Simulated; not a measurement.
# How far PBE and r2SCAN part for SiC, strain tensor (xx, yy, zz, yz, xz, xy) = (+0.12, +1.28, +0.24, +0.61, −0.10, +0.19) %

The reference is SiC in the wurtzite structure (space group P6_3mc, No. 186; a = 3.092 Å, c = 5.074 Å). Axes: x lies along a and z along c of the hexagonal cell.

(Cell as relaxed with PBE.)

Levels (PAW, earlier PAW set): PBE (420 eV, without spin-orbit coupling); r2SCAN (500 eV, no spin-orbit coupling).

Each level relaxes its own structure.

```tsv
base	PBE	r2SCAN
volume per atom	10.50 Å³	10.34 Å³
lattice parameter a	3.092 Å	3.075 Å
band gap	2.31 eV	2.65 eV
```

Modification: the symmetric strain tensor [0.0012 0.0019 -0.0010; 0.0019 0.0128 0.0060; -0.0010 0.0060 0.0024]; the atoms relax in the strained cell.

```tsv
quantity	PBE	r2SCAN
valence-band top at Γ (three highest levels, from the VBM)	0.00, -0.06, -0.16 eV	[?]
stress (xx, yy, zz, yz, xz, xy; compression positive)	(-1.89, -6.36, -1.90, -1.83, 0.27, -0.70) GPa	[?]
smallest direct gap	3.84 eV	[?]
```

Question: What does r2SCAN give?

Answer: 
- valence-band top at Γ (three highest levels, from the VBM), r2SCAN: 0.00, -0.07, -0.16 eV
- stress (xx, yy, zz, yz, xz, xy; compression positive), r2SCAN: (-1.98, -6.85, -1.98, -1.99, 0.30, -0.77) GPa
- smallest direct gap, r2SCAN: 4.36 eV

PBE's smallest direct gap lies 0.52 eV below r2SCAN's. Neither level is exact; r2SCAN is the comparison here, not a measurement.

No phonon test of stability was made.
